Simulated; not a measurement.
Input for (PbSe)4/(PbTe)12 rock salt (110) superlattice on PbTe:

Input:
```yaml
crystal:
  lattice:
    - [4.645287942, 0.0, 0.0]
    - [0.0, 6.568698324, 0.0]
    - [0.0, 0.0, 36.328439899]
  atoms:
    - { symbol: Pb, position: [0.0, 0.0, 0.001846555] }
    - { symbol: Se, position: [0.0, 0.5, -0.001016151] }
    - { symbol: Pb, position: [0.5, 0.5, 0.057074906] }
    - { symbol: Se, position: [0.5, 0.0, 0.059014081] }
    - { symbol: Pb, position: [0.0, 0.0, 0.117374294] }
    - { symbol: Se, position: [0.0, 0.5, 0.115435119] }
    - { symbol: Pb, position: [0.5, 0.5, 0.172602645] }
    - { symbol: Se, position: [0.5, 0.0, 0.175465351] }
    - { symbol: Pb, position: [0.0, 0.0, 0.233999795] }
    - { symbol: Te, position: [0.0, 0.5, 0.236479615] }
    - { symbol: Pb, position: [0.5, 0.5, 0.300073106] }
    - { symbol: Te, position: [0.5, 0.0, 0.298740343] }
    - { symbol: Pb, position: [0.0, 0.0, 0.362941745] }
    - { symbol: Te, position: [0.0, 0.5, 0.363839053] }
    - { symbol: Pb, position: [0.5, 0.5, 0.427618058] }
    - { symbol: Te, position: [0.5, 0.0, 0.427118346] }
    - { symbol: Pb, position: [0.0, 0.0, 0.491110973] }
    - { symbol: Te, position: [0.0, 0.5, 0.491497109] }
    - { symbol: Pb, position: [0.5, 0.5, 0.555397888] }
    - { symbol: Te, position: [0.5, 0.0, 0.555121666] }
    - { symbol: Pb, position: [0.0, 0.0, 0.619051312] }
    - { symbol: Te, position: [0.0, 0.5, 0.619327534] }
    - { symbol: Pb, position: [0.5, 0.5, 0.683338227] }
    - { symbol: Te, position: [0.5, 0.0, 0.682952091] }
    - { symbol: Pb, position: [0.0, 0.0, 0.746831142] }
    - { symbol: Te, position: [0.0, 0.5, 0.747330854] }
    - { symbol: Pb, position: [0.5, 0.5, 0.811507455] }
    - { symbol: Te, position: [0.5, 0.0, 0.810610147] }
    - { symbol: Pb, position: [0.0, 0.0, 0.874376094] }
    - { symbol: Te, position: [0.0, 0.5, 0.875708857] }
    - { symbol: Pb, position: [0.5, 0.5, 0.940449405] }
    - { symbol: Te, position: [0.5, 0.0, 0.937969585] }
basis:
  ecutwfc: 500
  ecutrho_ratio: 4
  xc_grid: 4
kpoints:
  mp_grid: { grid: [7, 5, 1] }
hamiltonian:
  xc: r2scan
  dispersion: none
  pseudopotentials: { kind: paw }
scf:
  n_extra_bands: 30
  occupations: { method: fermi_dirac, width: 0.01 }
  convergence: { dr2_threshold: 0.000000001 }
output:
  eigenstates:
    kpoints:
      - [0, 0, 0]
      - [0, 0, 0.5]
      - [0.5, 0.5, 0]
      - [0.5, 0, 0]
      - [0, 0.5, 0]
    e_range: [-4, 6]
    localisation: true
  eigenvalues: true
```

Calculation: r2SCAN (plane waves to 500 eV, PAW). No spin–orbit coupling. Its k-point mesh 7×5×1, Fermi–Dirac width 0.01 eV.

Question: Write the closing report of this run, without the band table and long remarks, to eight decimals at most.

Answer: 
```
SCF converged after 13 iterations
Free energy (F): -296601.035624 eV
Harris-Foulkes:  -296601.035624 eV  (|F-HF|=1.16e-10)
Internal energy: -296601.035624 eV  (E = F + TS)
E sigma→0 (E₀):  -296601.035624 eV
Fermi energy:    8.077760 eV
--- Per-component energies (eV) ---
  E_band       = -6224.020717
  E_kinetic    = 7205.858127
  E_local      = -45697.478468  (includes V_loc(G=0)·N_el)
  E_nonlocal   = -492.507743
  E_hartree    = 22939.127901
  E_xc         = -5105.663625
  E_vxc        = -4076.709366  (∫ρ·V_xc dr)
  E_paw        = -230846.181783  (= ΣΔE_a)
  E_vpaw       = -9311.790878  (= ΣTr[D̂ρ^β])
  E_aug_tail   = -0.001025  (compensation charges beyond the density's cutoff)
  E_vtau       = 270.351958  (kinetic-family band-sum trace: ∫τ·v_τ [+ j·A + Jᵃ·Aᵃ] dr)
  E_ewald      = -44615.996231
  E_core_change = 11.807223  (= ΣΔE_core)
  E_smearing   = 0.000000  (= −TS)
  E_closure    = 0.000000  (closes the sum)
  Σ components = -296601.035624   (vs F -296601.035624, Δ=0.00e0)
```

Cost: around 17 core-minutes (rough).
